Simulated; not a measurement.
Faces of alpha tin at Δμ(H) = −0.8 eV, no Cl: the lowest computed structure of each face and its surface energy. Each slab's bottom is built like the top and closed by H; its share is half the symmetric H-closed slab's excess energy. Atoms count from the bulk crystal, ½ H2 and ½ Cl2 at 0 K; no zero-point or thermal terms; pairings within the small cells named, not the largest reconstructions. Small differences also carry the error of unlike k-meshes.

All values below come from PBE (plane waves to 420 eV, PAW).

Faces and their lowest structures: (100): 1 pair of surface atoms bonded, no caps; (110): no caps; (111): no caps. The top atoms of (110) are held level by symmetry, and the bonded pair on (100) started level and stayed almost so. Buckled surfaces, which can lie clearly lower and change the order, were not tried.

### Question
Rank these unbuckled surfaces by surface energy (lowest first), as PBE gives it.

### Answer
(100) (0.52 J/m²), (111) (0.67 J/m²), (110) (0.80 J/m²)
